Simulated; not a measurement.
## (AlAs)7/(GaAs)7 zinc blende (110) superlattice on InP

A (110) superlattice of 7 layers of AlAs and 7 of GaAs (both in the zinc blende type), in-plane lattice that of InP; the cell holds Al7As14Ga7.

Level of theory: PBE (plane waves to 420 eV, PAW). Spin–orbit coupling is left out; PBE gaps are too small against experiment. Its k-point mesh 7×5×1, Fermi–Dirac width 0.01 eV.

- period = 27.89 Å
- in-plane lattice vector = 4.215 Å
- strain of bulk AlAs held on this lattice, in plane and along the normal = +4.05 and +3.97 %, then -1.87 %
- strain of bulk GaAs held on this lattice, in plane and along the normal = +3.74 and +3.66 %, then -1.51 %
- PBE gap of the superlattice over the mesh and listed points off it = 0.17 eV

```
CELL_PARAMETERS angstrom
      4.21475     0.00000     0.00000
      0.00000     5.95575     0.00000
      0.00000     0.00000    27.89404
ATOMIC_POSITIONS crystal
  Al 0.00000 0.00306 0.00000
  As 0.50000 0.24567 0.00013
  Al 0.50000 0.50273 0.07119
  As 0.00000 0.74564 0.07118
  Al 0.00000 0.00224 0.14240
  As 0.50000 0.24575 0.14239
  Al 0.50000 0.50219 0.21363
  As 0.00000 0.74573 0.21363
  Al 0.00000 0.00224 0.28487
  As 0.50000 0.24575 0.28488
  Al 0.50000 0.50273 0.35608
  As 0.00000 0.74564 0.35609
  Al 0.00000 0.00306 0.42726
  As 0.50000 0.24567 0.42714
  Ga 0.50000 0.50321 0.49881
  As 0.00000 0.74824 0.49859
  Ga 0.00000 0.00319 0.57035
  As 0.50000 0.24820 0.57039
  Ga 0.50000 0.50380 0.64201
  As 0.00000 0.74825 0.64202
  Ga 0.00000 0.00384 0.71363
  As 0.50000 0.24828 0.71363
  Ga 0.50000 0.50380 0.78526
  As 0.00000 0.74825 0.78525
  Ga 0.00000 0.00319 0.85692
  As 0.50000 0.24820 0.85688
  Ga 0.50000 0.50321 0.92846
  As 0.00000 0.74824 0.92868
```
